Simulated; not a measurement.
Starting geometry of a relaxation of a model of amorphous Si$_{20}$O$_{30}$C$_{10}$H$_{20}$, as a relaxation without the moments of this run left it. It is a model cell: composition and starting density were chosen by hand, and all elements were melted together.

```xyz
80
Lattice="11.1611 0.0033 0.1805 0.0033 9.5412 -0.6160 0.1805 -0.6160 11.5617" Properties=species:S:1:pos:R:3 pbc="T T T"
Si     9.5518     7.2431    11.1443
Si     6.9295     0.6001     4.1223
Si     4.0743     5.3755     3.6390
Si     8.8946     5.6860     6.2207
Si     2.8448     8.3720     0.5592
Si     1.5686     8.7738     2.6191
Si     3.0368     5.6845     0.5762
Si    10.9353     5.0938     0.2894
Si     9.2438     2.5944     5.2314
Si    11.1338     9.0728     0.4995
Si     7.2750     8.7936     0.5651
Si     2.5719     7.4246     5.0204
Si    10.6436     2.3259     8.1003
Si     7.4611     2.5493     0.2730
Si     5.4219     7.8533     5.0372
Si     5.9122     5.1234     6.0140
Si     4.8253     2.7089     4.7300
Si     5.0305     0.5024    11.5385
Si     4.3580     6.9635     7.6008
Si     9.3015     1.4589     2.3986
O      6.8686     5.7824     3.7066
O      7.3398     5.5174     6.7168
O      9.0864     7.2327     5.6811
O      1.3733     5.4571     0.2337
O      2.8716     5.8449     4.7002
O     10.5516     1.0784     1.3927
O      3.8894     8.3398     4.5947
O      0.6092     3.4542     7.5587
O      4.1391     3.7288     3.6500
O      4.5814     0.2865     9.9424
O      6.0711     3.5014     0.5701
O      5.7222     1.6307     3.8147
O      0.1131     8.4731     1.8732
O      4.0288    -0.0051     0.8813
O      5.3650     7.9584     6.7119
O      6.5125     8.9860     4.5443
O     10.8822     3.3421    10.5786
O      1.3661     7.9834     4.0719
O      7.3091    -0.3111    10.1637
O      9.3309     7.2972     9.4899
O      3.4873     5.8251     2.1641
O      5.9109     3.5008     5.6936
O      8.4363     2.6390     1.6089
O      1.5951     7.6166     7.7083
O      4.7564     5.4123     7.1885
O      1.5161     8.9942    -0.2990
O      9.8947     6.2965    -0.0961
O      9.9279     1.9490     3.8729
O      9.6516     2.1076     6.7416
O      9.9046     5.4461     7.5165
C      4.7872     3.0594     0.2827
C      8.0849     0.1006     2.7897
C      9.1882     4.3984     4.9215
C      8.4893     2.9140    10.3080
C      3.5499     1.9236     5.8058
C      3.7048     3.8914     0.1366
C      5.7014     6.0782     4.3715
C      2.5358     7.4068     6.9567
C      6.9549     0.1601    11.5152
C      9.8703     2.8752     9.8222
H      8.6385     8.8104     2.6570
H      3.0358     2.7222     6.3609
H      0.1583     1.0170     8.1203
H      2.8005     1.3755     5.2256
H      2.8069     3.3226    -0.1472
H      1.6915     0.6902     3.5546
H      4.2543     1.0868     9.5017
H      7.7906     2.7358     9.4786
H      0.1857     4.3438     7.4715
H      8.5915     7.9163     9.2706
H      9.7924     6.1197     8.2380
H      8.2746     3.9155    10.7272
H      6.5059    -0.2697     9.6017
H      7.8417     1.7046     5.1097
H      8.3519     4.6375     4.2116
H      4.5179     7.1517     9.0627
H     10.5192     4.4667     1.5530
H      4.0032     1.2316     6.5261
H     10.0023     7.5466     5.6230
H     10.1233     4.5813     4.3654
```

Calculation: PBE, scalar-relativistic without spin-orbit coupling (plane waves to 420 eV, PAW). Sampling: the zone centre alone; Fermi-Dirac width 0.01 eV; collinear spin, started from moments on atoms (at the end a net moment of 0.0 μB, with unpaired spins of both signs, a broken-symmetry state; no other order was tried). The cell may change its shape at fixed volume.

Bonds are counted up to Si-Si 2.60 Å, Si-O 1.92 Å, Si-C 2.19 Å, Si-H 1.76 Å, O-O 1.58 Å, O-C 1.66 Å, O-H 1.22 Å, C-C 1.78 Å, C-H 1.32 Å, H-H 0.90 Å. Two cations that share two anions don't count as bonded, nor two that share one unless they lie closer than Si-Si 2.38 Å, Si-C 2.00 Å, C-C 1.63 Å.

**Question.** What does the relaxation do?

**Answer.** The energy falls by 1 meV/atom in 7 steps, and the largest force component goes from 0.47 to 0.025 eV/Å. Self-consistency was reached. Stress components of up to 1.6 GPa stay. Mean coordination at one set of cut-offs (metal atoms count anions alone where O, N, F or Cl are present): Si 3.85 to 3.85, O 1.93 to 1.93, C 3.60 to 3.60, H 1.05 to 1.05.

**Question.** How do the atoms move (Å, apart from the cell's own change and a common shift)?

**Answer.** 
```tsv
atom	dx	dy	dz
H72	-0.05	-0.01	-0.13
H68	0.00	-0.13	0.00
Si11	0.10	0.06	-0.01
H63	0.03	0.01	-0.08
O37	0.02	-0.05	0.03
C60	0.01	-0.06	-0.02
C54	-0.02	-0.05	0.00
O50	0.02	0.04	-0.03
Si8	-0.01	-0.04	-0.03
H67	-0.01	-0.04	0.03
H77	-0.03	0.04	0.00
H70	0.02	0.04	0.01
Si1	0.03	-0.02	-0.02
O21	0.00	0.03	-0.03
O30	0.01	-0.03	0.03
H79	0.00	0.04	0.00
H65	-0.01	-0.03	0.03
O34	0.01	-0.03	0.02
H71	0.01	0.03	-0.03
O23	0.00	0.03	-0.03
Si7	-0.01	-0.03	0.01
Si5	0.00	-0.03	0.01
C56	-0.01	-0.03	0.02
Si4	0.01	0.03	-0.02
Si18	0.00	-0.02	0.03
Si2	0.00	0.02	0.03
O47	0.01	-0.01	-0.03
Si9	0.02	0.02	0.01
H73	0.01	-0.01	0.03
Si10	0.00	0.00	0.03
O46	0.00	-0.02	0.02
C51	0.00	-0.02	0.02
O39	0.01	0.02	0.01
O22	0.00	0.02	-0.02
H69	0.02	0.01	0.01
C53	0.01	0.02	-0.01
Si14	0.02	0.02	0.00
Si20	0.00	0.02	0.01
H64	-0.02	0.01	0.01
O33	-0.01	0.00	0.02
C59	0.01	0.00	0.02
O49	0.00	0.02	0.00
O28	0.02	0.01	-0.01
H80	0.01	0.02	-0.01
H78	-0.02	0.02	0.00
H75	0.01	0.01	-0.02
O43	-0.01	0.00	0.02
O24	0.00	-0.02	0.01
H76	-0.02	-0.01	-0.01
H62	-0.01	0.01	0.00
O45	-0.01	0.00	-0.02
C55	-0.02	0.01	0.00
Si13	0.01	0.01	0.01
O44	-0.02	0.00	0.00
O40	0.01	0.02	0.00
O36	0.00	0.01	0.01
C52	0.00	0.01	0.02
Si19	-0.01	0.00	-0.01
C58	-0.02	0.00	0.00
Si16	0.00	0.01	-0.01
O42	0.00	0.01	-0.01
Si6	0.00	-0.01	0.01
O35	-0.01	0.01	0.00
O26	0.00	0.00	0.01
C57	0.00	0.01	-0.01
O32	-0.01	0.00	0.01
Si17	-0.01	0.00	0.00
H61	0.00	0.01	0.01
O48	0.00	0.01	0.01
Si12	-0.01	0.00	0.00
O38	-0.01	0.00	0.01
O27	-0.01	0.01	0.01
Si15	-0.01	0.01	0.01
H66	0.01	-0.01	0.00
O25	-0.01	0.00	0.00
O31	0.00	-0.01	0.00
O41	0.00	-0.01	0.00
O29	-0.01	0.00	0.00
H74	0.00	0.00	0.00
Si3	-0.01	0.00	0.00
```
